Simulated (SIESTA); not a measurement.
Several settings converged on Na (Im-3m, 1 atom in the cell)

```
CELL_PARAMETERS angstrom
     -2.14065     2.14065     2.14065
      2.14065    -2.14065     2.14065
      2.14065     2.14065    -2.14065
ATOMIC_POSITIONS crystal
  Na 0.00000 0.00000 0.00000
```

Base method: GGA PBE, numerical atomic orbitals DZP, PseudoDojo PBE standard norm-conserving potentials (rewritten from UPF to PSML) run with SIESTA 5.4.2.

Base settings: XC.functional = GGA; XC.authors = PBE; potentials = PseudoDojo PBE standard; PAO.BasisSize = DZP; PAO.EnergyShift = 0.005 Ry; MeshCutoff = 300 Ry; kgrid.MonkhorstPack = 11 11 11; OccupationFunction = FD; ElectronicTemperature = 100 meV; MaxSCFIterations = 150.

Core times come from one kind of shared machine, to one figure; runs under 30 s give none.

**The cutoff of the real-space grid**

The second cell is the first with its lattice scaled by 0.98.

The mesh stays at the base's, so the ladder's end is converged at best in this setting alone.

Only quantities that move along the ladder and can be compared are tabulated.

| MeshCutoff | free energy less the last step's (meV/atom) | energy of the compressed cell less the first (meV/atom) | pressure (GPa) |
|---|---|---|---|
| 120 Ry (121 Ry used) | -192.40 | 20.01 | 1.16 |
| 165 Ry (174 Ry used) | -66.99 | 8.71 | 0.37 |
| 270 Ry (271 Ry used) | -16.38 | 2.55 | -0.06 |
| 300 Ry (309 Ry used) | -11.26 | 1.93 | -0.10 |
| 360 Ry (391 Ry used) | -5.64 | 1.35 | -0.14 |
| 405 Ry (483 Ry used) | -2.76 | -1.53 | -0.16 |
| 525 Ry (695 Ry used) | -0.30 | 0.81 | -0.18 |
| 720 Ry (754 Ry used) | 0.00 | 0.52 | -0.18 |

Coarsest MeshCutoff that holds the energy of the compressed cell less the first within 1 meV/atom of the last step, with all finer ones: 525 Ry (695 Ry used); the step before is off by 2.1 meV/atom. That miss is a jump of the grid: at 405 Ry the compressed cell gets fewer grid points than the first, so their energies don't cancel the grid's error. The 360 Ry row, with equal grids, is already within 1 meV/atom. The last step, 720 Ry, has such unequal grids too, so its fall from 0.81 to 0.52 meV/atom is a smaller jump of the same kind and no sign of convergence.

Coarsest MeshCutoff that holds the free energy within 2 meV/atom of the last step, with all finer ones: 525 Ry (695 Ry used); the step before is off by 2.8 meV/atom.

Coarsest MeshCutoff that holds the pressure within 1 GPa of the last step, with all finer ones: 165 Ry (174 Ry used); the step before is off by 1.3 GPa.

**The cutoff in wider steps, with the same potentials**

The second cell is the first with its lattice scaled by 0.98.

The mesh stays at the base's, so the ladder's end is converged at best in this setting alone.

Only quantities that move along the ladder and can be compared are tabulated.

```csv
MeshCutoff,free energy less the last step's (meV/atom),energy of the compressed cell less the first (meV/atom),pressure (GPa)
135 Ry (174 Ry used),-66.69,8.71,0.37
255 Ry (271 Ry used),-16.09,2.55,-0.06
450 Ry (483 Ry used),-2.47,1.08,-0.16
600 Ry (695 Ry used),0.00,0.81,-0.18
```

Coarsest MeshCutoff that holds the energy of the compressed cell less the first within 2 meV/atom of the last step, with all finer ones: 255 Ry (271 Ry used); the step before is off by 7.9 meV/atom.

Coarsest MeshCutoff that holds the free energy within 5 meV/atom of the last step, with all finer ones: 450 Ry (483 Ry used); the step before is off by 16 meV/atom.

Coarsest MeshCutoff that holds the pressure within 0.2 GPa of the last step, with all finer ones: 255 Ry (271 Ry used); the step before is off by 0.56 GPa.

**The relaxed cell against the cutoff**

In this ladder: MD.TypeOfRun = FIRE; MD.Steps = 40; MD.MaxForceTol = 0.02 eV/Ang; MD.VariableCell = true; MD.MaxStressTol = 0.05 GPa.

The mesh stays at the base's, so the ladder's end is converged at best in this setting alone.

Only quantities that move along the ladder and can be compared are tabulated.

| MeshCutoff | relaxed volume (Å³/atom) | relaxation steps | core time / last (rough) |
|---|---|---|---|
| 255 Ry (271 Ry used) | 39.205 | 8 | – |
| 300 Ry (310 Ry used) | 38.898 | 15 | 0.2 |
| 360 Ry (394 Ry used) | 38.665 | 16 | 0.3 |
| 450 Ry (488 Ry used) | 38.589 | 16 | 0.5 |
| 600 Ry (703 Ry used) | 38.517 | 16 | 1 |

State of the relaxed volume at the end of the ladder: still drifting one way, by 0.15 Å³/atom over the last two steps, so the last step is no safe reference. Sodium is so soft that the stress tolerance alone can also shift the volume by about as much as these last steps do.

At the lowest cutoff the cell relaxes to a volume 1.8 % larger than at the highest.

On the base run: the starting cell has typed, rounded lattice constants, without a prior relaxation at this level. Its lattice was rescaled by up to half a per cent. Values carry the incompleteness of an atom-centred basis.

Left out of this page: 8 runs of the series outside the window shown, repeating another row's setting, or not comparable; 1 run of the series failed or unconverged.
